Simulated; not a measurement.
## Smallest direct gap on the k points sampled of ZnS (R3m, No. 160, 36 atoms in the cell; start mp-1196782; a measured phase of this formula has another space group) at several levels of theory

No measured value is used here.

| level (code) | value (eV) |
|---|---|
| LDA | ___ |
| PBEsol | 2.09 |
| r²SCAN | 2.71 |
| r²SCAN+rVV10 | 2.71 |

Task: Complete the blanks.

Result: 
- LDA, value (eV): 2.13

Computed values are for a static lattice.  Each level is taken at its own relaxed cell. Cutoffs differ between the levels. The program's density-functional and Hartree–Fock values are scalar-relativistic unless marked +SOC, with PAW data made under PBE.

A start named mp-… is a Materials Project structure, which need not be a measured phase.
